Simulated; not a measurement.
Start from ZnS in the wurtzite structure (space group P6_3mc, No. 186; a = 3.8451 Å, c = 6.3057 Å). Axes: x lies along a and z along c of the hexagonal cell.

Level of theory: PBE, PAW, cutoff 420 eV, no spin-orbit coupling, earlier PAW set.

One thing is altered: uniaxial strain ε_yy = +0.70 %, all other strain components held at zero; the atoms relax in the strained cell.

Predict the stress tensor and what it implies for the stiffness.

Stress of the strained cell less that of the base (GPa, compression positive):
```
  -0.35    0.00    0.00
   0.00   -0.80    0.00
   0.00    0.00   -0.27
```

Then −Δσ_ii/ε with ε = 0.0070 gives relaxed-ion elastic constants: C22 ≈ 114 GPa, C12 ≈ 50 GPa and C23 ≈ 38 GPa.

No phonon test of stability was made.
